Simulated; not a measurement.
**Ta, response to strain**

Take Ta in the bcc (W type) structure (space group Im-3m, No. 229; relaxed with 0.1 eV smearing) as the base.

```yaml
crystal:
  lattice:
    - [-1.62703, 1.62703, 1.62703]
    - [1.62703, -1.62703, 1.62703]
    - [1.62703, 1.62703, -1.62703]
  atoms:
    - { symbol: Ta, position: [0.00000, 0.00000, 0.00000] }
```

Strains are applied to the cell and any free atomic positions relax.

Method: LDA, no spin-orbit coupling.

Candidates:
(a) isotropic strain +0.50 %
(b) isotropic strain +3.00 %
(c) isotropic strain +2.50 %
(d) isotropic strain −1.50 %

Notes on the quantities. energy relative to the base: free energy F.

Question: Order them by energy relative to the base, highest first.

Answer: (b) isotropic strain +3.00 % (+87 meV/atom), (c) isotropic strain +2.50 % (+61 meV/atom), (d) isotropic strain −1.50 % (+25 meV/atom), (a) isotropic strain +0.50 % (+2.6 meV/atom)

Stability against distortions was not tested. The final runs are not spin-polarised.
